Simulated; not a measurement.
## Worked sum: formation energy of LiC16 (Cm) from the elements

Consider the formation energy of LiC16 (Cm) from the elements. Reaction: Li (bcc) + 16 C (graphite) → LiC16 (Cm). Negative: the products are lower in energy. The value is per atom of the solid.

LiC16 (Cm), 17 atoms in the cell; this is a structure built by hand that this text hasn't matched to a measured one. Conventional cell: a = 8.5689 Å, b = 4.9472 Å, c = 7.1603 Å, α = γ = 90.00°, β = 101.45°.

Method: PAW, neutral cells at 0 K with nuclei at rest, on structures from PBE+D3(BJ). The program runs with its default PAW set. Other levels take these structures. The lattices are those relaxed with PBE+D3(BJ), so at other levels the solids can be strained, which adds to the spread. Larger cells are relaxed on a coarser mesh till forces fall under 0.03 eV/Å, which some starts already meet. The r2SCAN runs included a D4 dispersion term, which is taken off here; RPBE was run without one. So both columns below lack this term, though dispersion is what mainly binds graphite's layers; formation energies as small as these can change markedly once it is included.

Total energies of the cells in eV, at zero smearing width. They compare only within one column; the weights balance every element.

```
cell          atoms  weight       r2SCAN         RPBE
------------  -----  ------  -----------  -----------
LiC16 (Cm)       17      +1  -4232.01367  -4241.01996
Li (bcc)          1      −1   -205.11710   -205.42168
C (graphite)      4      −4  -1006.66207  -1008.87576
```

r2SCAN: (-4232.01367) − (-205.11710) − 4 × (-1006.66207) = -0.248 eV; dividing by 17 atoms gives -0.01 eV/atom.

RPBE: (-4241.01996) − (-205.42168) − 4 × (-1008.87576) = -0.095 eV; dividing by 17 atoms gives -0.01 eV/atom.

What follows from the r2SCAN value: A formula unit of LiC16 has 17 atoms, so it forms with -0.0146 × 17 = -0.248 eV, or about -24 kJ/mol at 96.485 kJ/mol per eV.
